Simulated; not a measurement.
By hand: formation energy of the neutral 2 Si_i + V_Si in Si (diamond, Fd-3m)

We look at the formation energy of the neutral 2 Si_i + V_Si in Si (diamond, Fd-3m). Reaction: 65 Si (diamond) → cell A.

A: a supercell of 64 sites of Si (diamond, Fd-3m) with one empty Si site amid 4 Si; two times Si off the lattice sites (4 Si at 2.34–2.49 Å); the closest two of these centres are 1.4 Å apart, the farthest 2.4 Å, so the two atoms share the empty site and form a single split (dumbbell) self-interstitial; spin state with PBE: run without spin.

The program with PAW potentials; structures come from PBE relaxations, nuclei static, no net charge. The program runs with its PAW set soft_1. Larger cells are relaxed from a start prepared with the learned potential CHGNet till forces fall under 0.03 eV/Å, which some starts already meet. A dispersion term (D3(BJ), or D4 for r2SCAN) was computed beside these levels and is taken off wherever the name lacks it. Space groups of crystals are read within 0.01 Å. The value is for one extra atom in a 64-site cell on a 2×2×2 k-mesh, not extrapolated to an isolated defect. Cell A has symmetry Cmm2 within 0.02 Å and got no random move, so less symmetric positions, which may lie lower, weren't tried.

Total energies of the cells in eV, at zero smearing width. They compare only within one column; the weights balance every element.

```json
[
 {"cell": "A: Si:2 Si_i + V_Si", "atoms": "65", "weight": "+1", "PBE": "-41324.00701"},
 {"cell": "Si (diamond)", "atoms": "64", "weight": "−65/64", "PBE": "-40691.79888"}
]
```

PBE: (-41324.00701) − 65/64 × (-40691.79888) = 3.601 eV.
